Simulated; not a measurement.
We consider antifluorite Na2S, described by B3LYP (VWN-RPA form) (PAW).

Run with plane-wave cutoff 460 eV, 8×8×8 k mesh, Fermi–Dirac smearing 0.01 eV, scalar-relativistic PAW data made under PBE.

Cell (relaxed at this level):

```
CELL_PARAMETERS angstrom
      0.00000     3.28121     3.28121
      3.28121     0.00000     3.28121
      3.28121     3.28121     0.00000
ATOMIC_POSITIONS crystal
  Na 0.25000 0.25000 0.25000
  Na 0.75000 0.75000 0.75000
  S  0.00000 0.00000 0.00000
```

Give the computed bulk modulus, band gap and pressure derivative B′ of the bulk modulus.


- bulk modulus: 28.8 GPa
- band gap: 3.85 eV (on the SCF k mesh) (direct)
- pressure derivative B′ of the bulk modulus: 4.3

The result took very roughly 14 core-minutes.
